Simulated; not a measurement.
The reference is ZrSe2 in the CdI2 type structure (space group P-3m1, No. 164; a = 3.660 Å, c = 5.841 Å; layered, stacked along the Cartesian z axis; relaxed with 0.1 eV smearing).

The values are results of PBEsol-D3(BJ) (plane waves to 420 eV, PAW, no spin-orbit coupling), not measurements.

For the base:

The pressure is 0.0 GPa.

Modification: an isotropic linear strain of +0.50 %; the atoms relax in the strained cell.

Problem. What happens to the pressure and largest internal atomic displacement?

Solution. The pressure (mean of the normal stresses, compression positive) goes from zero to -0.7 GPa; the largest internal atomic displacement is 0.014 Å.

No phonon test of stability was made. All final runs are without spin polarisation.

The program is a code for electronic structure.
